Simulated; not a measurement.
For SnSe (model structure, relaxed to rock salt, Fm-3m, No. 225, from the trigonal CdTe type; 6 atoms in the cell), LDA (PAW) gives:

```
Quantity                Value
---------------  ------------
cohesive energy  4.17 eV/atom
```

Question: What does r²SCAN+rVV10 (PAW) give for the cohesive energy?

Answer: 
- cohesive energy: 3.52 eV/atom (falls by 0.65 eV/atom)

Changes are worked out from the printed values.

Unless a cell is named, each level is at its own relaxed cell (LDA 25.63, r²SCAN+rVV10 26.82 Å³/atom).

Levels without +SOC leave out spin–orbit coupling, which shifts energies and cells of such heavy elements.

Spin–orbit coupling is included only where a level's name says +SOC; with heavier elements it mostly lowers gaps and can invert bands. Density-functional gaps are differences of (generalised) Kohn–Sham levels.

The program's density-functional and Hartree–Fock values are scalar-relativistic unless marked +SOC, with PAW data made under PBE.

A model structure was made by putting elements into a prototype or built by hand; it is no filed structure, need not be a known phase, and can be a saddle point held by its symmetry.

The program is a quantum-chemistry and plane-wave code.
